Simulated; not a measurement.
Data:

```xyz
3
Lattice="4.2506 0.0000 0.0000 -2.1253 3.6811 0.0000 0.0000 0.0000 5.7738" Properties=species:S:1:pos:R:3 pbc="T T T"
Sn     0.0000     0.0000     0.0000
Cl     0.0000     2.4541     1.4914
Cl     2.1253     1.2270     4.2823
```

No spin polarisation.

Computed with PBE-D3(BJ) (PAW, no spin-orbit coupling), earlier PAW set. Settings: 9×9×6 k-points, 0.05 eV Fermi–Dirac smearing.

**Question.** Estimate the hole mass.

**Answer.** 1.3 mₑ along c, 0.84 mₑ across (at H).

**Question.** Predict the smallest direct gap.

**Answer.** 2.54 eV.

**Question.** Estimate the width of the top valence band.

**Answer.** 1.43 eV.

Effective masses come from finite differences of ±0.01 Å⁻¹. Whether these cells are dynamically stable was not tested. The cell was made from SnS2 by this change: S → Cl; the result is a hypothetical phase, not in the database extracts checked.
